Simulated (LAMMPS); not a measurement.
LAMMPS 22 Jul 2025, classical MD, ReaxFF (ffield.reax.ZnOH): ZnO, 13824 atoms.

```yaml
task: MD, nve
potential: ReaxFF, ffield.reax.ZnOH
copies_of_the_repeat_unit: 12×12×12
shape (slab and sphere leave vacuum in the box): bulk
temperature: 800 K
steps: 150
timestep: 0.25 fs
neighbor_skin: 4 Å
neigh_modify: every 1 delay 0 check yes
thermo: 100
tolerance of fix qeq/reaxff: 1e-06
newton: on (default)
atom_modify sort (bins of 2 Å where set): 1000 (default)
comm_style: brick (default)
box: 39.0 × 67.5 × 62.5 Å
start: generated wurtzite lattice, warmed in an untimed run
compared_values: energy and forces of the first step, drift over the run
```

Hardware: Arm Neoverse V2, 96 cores on 1 socket, no SMT, 1 L3 cache group.

Run on 32 ranks, it takes 10 s from launch to exit:

```bash
# ahead of the timed run: OMP_NUM_THREADS=1 mpirun -np 48 lmp -in in.warm -log none -nocite
OMP_NUM_THREADS=1 mpirun -np 32 lmp -in in.lmp -log log.lammps -nocite
```

From its output:

```
  using 1 OpenMP thread(s) per MPI task
  2 by 4 by 4 MPI processor grid
  13824 atoms
  master list distance cutoff = 14
  ghost atom cutoff = 14
Per MPI rank memory allocation (min/avg/max) = 150.5 | 150.8 | 151.1 Mbytes
94.6% CPU use with 32 MPI tasks x 1 OpenMP threads
...
Loop time of 9.85097 on 32 procs for 150 steps with 13824 atoms

Performance: 0.329 ns/day, 72.970 hours/ns, 15.227 timesteps/s, 210.497 katom-step/s
94.6% CPU use with 32 MPI tasks x 1 OpenMP threads

MPI task timing breakdown:
Section |  min time  |  avg time  |  max time  |%varavg| %total
---------------------------------------------------------------
Pair    | 7.278      | 7.7799     | 8.2301     |   8.4 | 78.98
Neigh   | 0          | 0          | 0          |   0.0 |  0.00
Comm    | 0.028839   | 0.47843    | 0.98047    |  33.9 |  4.86
Output  | 5.7545e-05 | 6.7497e-05 | 0.00010659 |   0.0 |  0.00
Modify  | 1.5894     | 1.5897     | 1.59       |   0.0 | 16.14
Other   |            | 0.002818   |            |       |  0.03

Nlocal:            432 ave         452 max         415 min
Histogram: 1 1 5 5 4 10 3 2 0 1
Nghost:        7322.94 ave        7338 max        7304 min
Histogram: 2 2 6 0 1 4 5 6 2 4
Neighs:         354692 ave      368818 max      342005 min
Histogram: 1 1 4 6 4 10 2 2 1 1

Total # of neighbors = 11350139
Ave neighs/atom = 821.04593
Neighbor list builds = 0
Dangerous builds = 0
```

Wall times, medians of two to five repeats, each run alone on the node (launch to exit). Unless noted, each process is bound to its own block of adjacent cores. Build: PyPI wheel: MPICH, OPENMP and OPT packages. Other compilers and libraries give other times. Scratch files lie in a memory file system. A preparatory run goes ahead and isn't timed.

Task: What holds this run back, and which change relieves it on the same cores with the result kept within 1.0 meV/atom in energy, 10 meV/Å in forces on 48 atoms, 0.20 meV an atom in drift of the total energy?

Result: The largest part is pair forces (Pair), 75 % of the time from launch to exit. Over the ranks it runs from 7.3 to 8.2 s, at 432 atoms a rank on average. One change that relieves it (others may too): going from skin = 4 Å to skin = 0.2 Å, one of the fastest among the values tried that keep the result: 10 s to 7.4 s (1.4× as fast). List entries an atom go from 821 to 291, Neigh from 0 to 0.13 s and Pair from 7.8 to 5.1 s. Neighbour list builds go from 0 to 10. These two results differ by: energy equal as printed, forces on 48 atoms equal as printed, drift of the total energy under 0.001 meV an atom. Others tried: skin = 0.5 Å (7.7 s); skin = 1 Å (7.9 s); skin = 1.5 Å (8.6 s); skin = 2 Å (8.7 s); skin = 3 Å (9.4 s). 7 planned settings were not run, for want of time.
